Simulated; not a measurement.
A bare Na wire along [110], 15 atoms a period, stretched and compressed along its axis from its relaxed period of 5.804 Å, atoms relaxed at each length.

Calculation: PBE (plane waves to 420 eV, PAW). Mesh 1×1×12. No spin polarisation. Periodic along z alone, with about 11 Å of vacuum beside it. An idealised model, cut from the bulk lattice. It keeps the symmetry and period of its start, so it need not be a minimum against all distortions. Buckling under compression is shut out by symmetry and the short period. Energies are free energies at a Fermi–Dirac width of 0.05 eV, from the unstrained cell.

```tsv
strain (%)	energy (meV a period)	axial force (nN)
-3.0	+3	+0.01
-1.5	+6	-0.21
0.0	0	0.00
+1.5	+1	+0.03
+3.0	+4	+0.06
+6.0	+17	+0.23
```

The slope of the force at zero strain is 7.8 nN.
